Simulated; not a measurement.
Input and output of a relaxation of the atoms for CdI2 (P1, 12 atoms in the cell).

Computed with revPBE, PAW files made with PBE (plane waves).

The change in words: atoms moved at random; relax: default → atoms; relax.f_tol: default → 0.03 eV/Å. Reference geometry:
```
CELL_PARAMETERS angstrom
      4.35052     0.00000     0.00000
     -2.17526     3.76766     0.00000
      0.00000     0.00000    29.54359
ATOMIC_POSITIONS crystal
  Cd 0.00000 0.00000 0.00000
  Cd 0.66667 0.33333 0.74995
  Cd 0.33333 0.66667 0.25005
  Cd 0.00000 0.00000 0.50000
  I  0.00000 0.00000 0.30917
  I  0.00000 0.00000 0.69083
  I  0.66667 0.33333 0.44110
  I  0.33333 0.66667 0.55890
  I  0.33333 0.66667 0.80913
  I  0.66667 0.33333 0.19087
  I  0.66667 0.33333 0.94110
  I  0.33333 0.66667 0.05890
```

Reference input (self-consistent single point, DFT, revPBE, plane waves, PAW files made with PBE): basis.ecutwfc = 30.9 Ry; kpoints.mp_grid.grid = 5 5 1; hamiltonian.xc = revpbe; hamiltonian.pseudopotentials = {kind: paw} (the program's default PAW files); scf.occupations.method = fermi_dirac; scf.occupations.width = 0.0015 Ry. This run's input differs from it in these lines:

Input:
```diff
@@ -6,14 +6,14 @@
   atoms:
-    - { symbol: Cd, position: [0.000000, 0.000000, 0.000000] }
-    - { symbol: Cd, position: [0.666667, 0.333333, 0.749950] }
-    - { symbol: Cd, position: [0.333333, 0.666667, 0.250050] }
-    - { symbol: Cd, position: [0.000000, 0.000000, 0.500000] }
-    - { symbol: I, position: [0.000000, 0.000000, 0.309170] }
-    - { symbol: I, position: [0.000000, 0.000000, 0.690830] }
-    - { symbol: I, position: [0.666667, 0.333333, 0.441100] }
-    - { symbol: I, position: [0.333333, 0.666667, 0.558900] }
-    - { symbol: I, position: [0.333333, 0.666667, 0.809130] }
-    - { symbol: I, position: [0.666667, 0.333333, 0.190870] }
-    - { symbol: I, position: [0.666667, 0.333333, 0.941100] }
-    - { symbol: I, position: [0.333333, 0.666667, 0.058900] }
+    - { symbol: Cd, position: [-0.009388, -0.001990, 0.001675] }
+    - { symbol: Cd, position: [0.682547, 0.345847, 0.750512] }
+    - { symbol: Cd, position: [0.331600, 0.649290, 0.248201] }
+    - { symbol: Cd, position: [0.003624, -0.008860, 0.498941] }
+    - { symbol: I, position: [0.007988, 0.008347, 0.305575] }
+    - { symbol: I, position: [0.023652, 0.047679, 0.689580] }
+    - { symbol: I, position: [0.653796, 0.307906, 0.440258] }
+    - { symbol: I, position: [0.317729, 0.680479, 0.560868] }
+    - { symbol: I, position: [0.340336, 0.669671, 0.810297] }
+    - { symbol: I, position: [0.650226, 0.313392, 0.191129] }
+    - { symbol: I, position: [0.675643, 0.341222, 0.941633] }
+    - { symbol: I, position: [0.322247, 0.647016, 0.061332] }
 basis:
@@ -32,2 +32,4 @@
     width: 0.0015 Ry
+relax:
+  f_tol: 0.03
 output:
```

Output, abridged:

```
   [... SCF lines of the steps left out ...]
relax step   1: F+E_penalty+E_count = -93204.91531299 eV  Δ(F+E_penalty+E_count) = +0.000e0 eV  max|allowed force component| = 3.228e-1 eV/Å  Δτ_max = 0.0000 Å  (9 SCF iters, dr2 threshold 2.25e-5 eV, accepted)
relax step   2: F+E_penalty+E_count = -93204.96258546 eV  Δ(F+E_penalty+E_count) = -4.727e-2 eV  max|allowed force component| = 1.218e-1 eV/Å  Δτ_max = 0.1619 Å  (7 SCF iters, dr2 threshold 6.51e-6 eV, accepted)
relax step   3: F+E_penalty+E_count = -93204.98932517 eV  Δ(F+E_penalty+E_count) = -2.674e-2 eV  max|allowed force component| = 1.260e-2 eV/Å  Δτ_max = 0.0928 Å  (7 SCF iters, dr2 threshold 9.28e-7 eV, accepted)
relax step   4: F+E_penalty+E_count = -93204.98932527 eV  Δ(F+E_penalty+E_count) = -9.965e-8 eV  max|allowed force component| = 1.262e-2 eV/Å  Δτ_max = 0.0000 Å  (2 SCF iters, accepted)
Stability not checked: this state was not tested for a lower state beside it, because too few of the mixer's solves of this state at the end of the SCF gave a …
Free energy (F): -93204.989325 eV
Internal energy: -93204.989325 eV  (E = F + TS)
E sigma→0 (E₀):  -93204.989325 eV
Fermi energy:    6.052852 eV
--- Forces (eV/Å), atoms counted from 1 ---
  atom   1  Cd     0.00695763    -0.00018869     0.00241504
  atom   2  Cd     0.00018930     0.01261450    -0.00174976
  atom   3  Cd    -0.00696554    -0.00135510    -0.00063703
  atom   4  Cd    -0.00329883     0.00230469    -0.00846696
  atom   5  I      0.00392867    -0.00154142    -0.00108059
  atom   6  I      0.00134327    -0.00987590     0.00025252
   [... lines left out ...]
    - { symbol: I, position: [0.3455656741875015, 0.6818768834860364, 0.8088575256831927] }
    - { symbol: I, position: [0.6603259729712638, 0.31776034135951114, 0.1916305589904311] }
    - { symbol: I, position: [0.6628553144049711, 0.33140484126865394, 0.9421908597109128] }
    - { symbol: I, position: [0.3281698713938206, 0.6618964307269404, 0.05897428565053862] }
```

The run converged to its force threshold of 0.03 eV/Å, but the layers are still slid slightly sideways from their symmetric stacking. Forces against such sliding are weak, so this threshold doesn't fix the layers' sideways positions tightly. revPBE also lacks the dispersion forces that bind the layers; the fixed cell sets their mean spacing here.

Summary of the result:
```
Property                                                   Value
------------------------------------------------  --------------
Free energy E − TS (on the zero of these files)   -93204.9893 eV
Top of the valence band (on the code's own zero)         4.77 eV
Gap on the k-point mesh                                  2.52 eV
Pressure                                                0.79 GPa
Largest force (vector length)                         0.013 eV/Å
Relaxation steps                                               4
```

The starting cell comes from a database of computed structures (which also holds hypothetical and non-ambient phases and stackings), without a prior relaxation at this level. Its lattice was rescaled by a random factor within 2.5 % of one. For this run, on top of that: atoms moved at random. Spin-orbit coupling is off. The program's pressure includes its estimate of the finite-basis (Pulay) stress.

Cost on one core of a shared machine: roughly 5 min.
